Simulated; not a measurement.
MgSe (F-43m, No. 216, 2 atoms in the cell; start mp-13031; another space group than a measured phase of this formula), treated with PBEsol (plane waves, PAW).

Numerical settings: plane-wave cutoff 520 eV, 10×10×10 k mesh, Fermi–Dirac smearing 0.01 eV, scalar-relativistic PAW data made under PBE.

Cell (relaxed with PBEsol):

Space group F-43m (No. 216); a = 5.937 Å, b = 5.937 Å, c = 5.937 Å, α = 90.00°, β = 90.00°, γ = 90.00°

```json
[
 {"atom": "Mg", "site": "4a", "symmetry": "-43m", "x": "0.0000", "y": "0.0000", "z": "0.0000"},
 {"atom": "Se", "site": "4c", "symmetry": "-43m", "x": "0.2500", "y": "0.2500", "z": "0.2500"}
]
```
(The calculation used a cell of 2 atoms; values per cell refer to that cell.)

Task: Predict the band gap.

Result: 
- band gap: 2.52 eV (direct)

Spin–orbit coupling is not included.

The computed numbers hold no vibrational or temperature effects.

A start named mp-… is a Materials Project structure, which need not be a measured phase.
